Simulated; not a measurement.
CsPbCl3 under load (the cubic perovskite without octahedral tilts, strained to space group P4/mmm), PBEsol with spin-orbit coupling, rigid bands. Condition of this run: biaxial stress xx = yy = -1 GPa (compression positive) (the target of the relaxation). Band gap 0.73 eV, N_c = 1.75e18 cm⁻³ and N_v = 1.56e18 cm⁻³ at 300 K, conductivity masses along x (a = (5.72, 0.00, 0.00) Å; b = (0.00, 5.72, 0.00) Å; c = (0.00, 0.00, 5.59) Å) of 0.183 mₑ (electrons) and 0.176 mₑ (holes). Take k_BT = 0.02585 eV.

**Question.** A film of it is 5 nm thick, with its normal along the direction named. Estimate the confinement energies in an infinite well.

**Answer.** ħ²π²/(2m t²) = 0.376 eV·nm²/(m/mₑ × t²) gives 82.2 meV for electrons and 85.5 meV for holes, so the gap would widen to about 0.90 eV. Finite barriers and nonparabolic bands lower this, and with several valleys or bands the heaviest mass along the normal sets the lowest level, not this average.

**Question.** Find the intrinsic carrier density and the intrinsic Fermi level.

**Answer.** n_i = √(N_c N_v) exp(−E_g/2k_BT) = 1.65e18 × exp(−14.12) = 1.2e12 cm⁻³. The level lies (k_BT/2) ln(N_v/N_c) = -1 meV from mid-gap (positive towards the conduction band). Each 0.1 eV added to the gap lowers n_i by a factor of 6.9.

**Question.** What thermal injection velocity √(2k_BT/πm) limits a ballistic channel along the direction named?

**Answer.** 1.26e7 cm/s for electrons and 1.28e7 cm/s for holes, a ratio of √(m_h/m_e) = 0.981, for dilute carriers.

Rigid bands with the computed gap, which at this level lies far below the real material's, so the real intrinsic density is lower by many orders of magnitude and the real masses are likely heavier; masses take one relaxation time for all states.
